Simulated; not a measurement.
**Pressure series in K**

Consider K in the bcc (W type) structure (space group Im-3m, No. 229; a = 5.3442 Å).

Cell and atoms are relaxed at each pressure.

Calculations: Kohn–Sham DFT with the r2SCAN functional, run with PAW and 500 eV plane waves, no spin-orbit coupling, earlier PAW set.

Notes on the quantities. enthalpy: H = E + PV relative to the base's energy.

```csv
case,lattice parameter a,enthalpy
base,5.344 Å,–
pressure 0.3 GPa,5.216 Å,+0.14 eV/atom
pressure 0.7 GPa,5.083 Å,+0.31 eV/atom
pressure 1.5 GPa,4.895 Å,+0.62 eV/atom
pressure 3 GPa,4.667 Å,+1.12 eV/atom
pressure 5 GPa,4.470 Å,+1.72 eV/atom
pressure 7.5 GPa,4.300 Å,+2.37 eV/atom
pressure 10 GPa,4.172 Å,+2.97 eV/atom
```

Load acts through the strain it causes; cell and atoms are relaxed under it. No phonon test of stability was made. Competing high-pressure phases were not computed.
